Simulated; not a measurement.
Input:

End structure of Cu on the 1x1 (111) surface of fcc Cu, one in a 2x2 cell, started at the site 'bridge Cu-Cu (span 2.6 Å)':

```xyz
17
Lattice="5.1336 0.0000 0.0000 -2.5668 4.4458 0.0000 0.0000 0.0000 25.5000" Properties=species:S:1:pos:R:3 pbc="T T T"
Cu     0.0000     1.4819     9.6433
Cu    -1.2834     3.7049     9.6433
Cu     2.5668     1.4819     9.6433
Cu     1.2834     3.7049     9.6433
Cu     1.2834     0.7410    11.7147
Cu     0.0000     2.9639    11.7147
Cu     3.8502     0.7410    11.7147
Cu     2.5668     2.9639    11.7147
Cu    -0.0083    -0.0048    13.7885
Cu    -1.2854     2.2218    13.7958
Cu     2.5711    -0.0041    13.7904
Cu     1.2820     2.2287    13.7904
Cu    -0.0197     1.4888    15.8559
Cu    -1.2873     3.6844    15.8559
Cu     2.5768     1.4877    15.8610
Cu     1.2799     3.7028    15.9317
Cu     1.2699     0.7332    17.7224
```

Model: 17-atom slab, 6.2 Å thick at the start under the adsorbate (thin: gaps and levels are the slab's own), 6x6x1 mesh, Fermi-Dirac 0.1 eV, dipole correction, 8 atoms held, the rest relaxed; held to the start's symmetry, so lower structures may exist; no spin, no spin-orbit, no U, no dispersion correction. At the end it is bonded to 3 Cu. In PBE it is, or lies within 0.03 eV of, the lowest of the starts that converged.

A negative adsorption energy means that the adsorbate is more stable on the surface than in its reference.

### Question
Estimate the change of the work function that PBE returns for this input.

### Answer
-0.91 eV

### Question
Estimate the work function of the top face that PBE returns for this input.

### Answer
3.86 eV

### Question
What change of the step from the bottom to the top vacuum level, against the clean slab does PBE give?

### Answer
-0.95 eV

### Question
Give the adsorption energy against an atom of fcc Cu at the level PBE.

### Answer
0.94 eV
